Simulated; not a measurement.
# Short convergence ladders for Zr (P-3m1, 2 atoms in the cell)

```
Zr
1.0
    1.62308    -2.81125     0.00000
    1.62308     2.81125     0.00000
    0.00000     0.00000     5.17575
Zr
2
Direct
  0.33333   0.66667   0.25966
  0.66667   0.33333   0.75000
```

Base method: PBE, PAW files (plane waves).

Base settings: basis.ecutwfc = 420 eV; kpoints.mp_grid.grid = 12 12 7; hamiltonian.xc = pbe; hamiltonian.pseudopotentials = {kind: paw} (the program's default PAW files); scf.occupations.method = gaussian; scf.occupations.width = 0.1 eV.

The count of work is k-points × plane waves × bands × iterations; it is no time. 

**The width of Fermi-Dirac smearing**

In this ladder: kpoints.mp_grid.grid = 20 20 12; scf.occupations.method = fermi_dirac.

Narrow widths need finer meshes than wide ones, so the last steps can hold mesh noise.

Only quantities that move along the ladder and can be compared are tabulated; pressure and forces are left out, as mesh noise rules them at narrow widths.

```csv
scf.occupations.width,free energy less the last step's (meV/atom),energy extrapolated to zero width less the last step's (meV/atom)
1 eV,-2110.79,-150.40
0.5 eV,-535.12,21.96
0.3 eV,-176.28,17.32
0.2 eV,-69.78,7.27
0.1 eV,-12.71,0.64
0.05 eV,0.00,0.00
```

Widest scf.occupations.width that holds the free energy within 5 meV/atom: not settled: the last two steps still differ by 13 meV/atom, over half the tolerance, so the ladder does not show it.

Widest scf.occupations.width that holds the energy extrapolated to zero width within 2 meV/atom of the last step, with all finer ones: 0.1 eV; the step before is off by 7.3 meV/atom.

The extrapolation to zero width removes most of the smearing's effect on the energy.

**The width of Methfessel-Paxton smearing**

In this ladder: kpoints.mp_grid.grid = 20 20 12; scf.occupations.method = methfessel_paxton.

Narrow widths need finer meshes than wide ones, so the last steps can hold mesh noise.

Only quantities that move along the ladder and can be compared are tabulated; pressure and forces are left out, as mesh noise rules them at narrow widths.

| scf.occupations.width | free energy less the last step's (meV/atom) |
|---|---|
| 1 eV | 31.17 |
| 0.5 eV | 8.16 |
| 0.3 eV | 2.03 |
| 0.2 eV | 0.96 |
| 0.1 eV | 0.18 |
| 0.05 eV | 0.00 |

Widest scf.occupations.width that holds the free energy within 5 meV/atom of the last step, with all finer ones: 0.3 eV; the step before is off by 8.2 meV/atom.

**The mesh under tetrahedron occupations**

In this ladder: scf.occupations.method = tetrahedron; scf.occupations.width = default.

Only quantities that move along the ladder and can be compared are tabulated.

```tsv
kpoints.mp_grid.grid	free energy less the last step's (meV/atom)	pressure (GPa)	largest difference of a force vector from the last step's (eV/Å)	count of work / last
5 5 3	-4.55	-0.61	0.089	0.012
6 6 4	3.70	-0.91	0.028	0.023
7 7 4	1.27	-0.82	0.004	0.027
9 9 5	-0.70	-0.83	0.006	0.049
11 11 6	0.64	-0.77	0.022	0.082
14 14 8	0.12	-0.77	0.011	0.16
18 18 10	0.01	-0.77	0.007	0.32
22 22 12	-0.09	-0.77	0.004	0.55
27 27 15	0.00	-0.77	0.000	1.0
```

Coarsest kpoints.mp_grid.grid that holds the free energy within 2 meV/atom of the last step, with all finer ones: 7 7 4, at 0.027 of the last step's count of work; the step before is off by 3.7 meV/atom.

Coarsest kpoints.mp_grid.grid that holds the pressure within 0.1 GPa of the last step, with all finer ones: 7 7 4, at 0.027 of the last step's count of work; the step before is off by 0.14 GPa.

On the base run: the starting cell has typed, rounded lattice constants, without a prior relaxation at this level. Its lattice was rescaled by up to half a per cent. One atom was moved a little off its site on purpose. The program's pressure includes its estimate of the finite-basis (Pulay) stress.

Left out of this page: 4 runs of the series outside the window shown, repeating another row's setting, or not comparable.

Keys are those of the program.
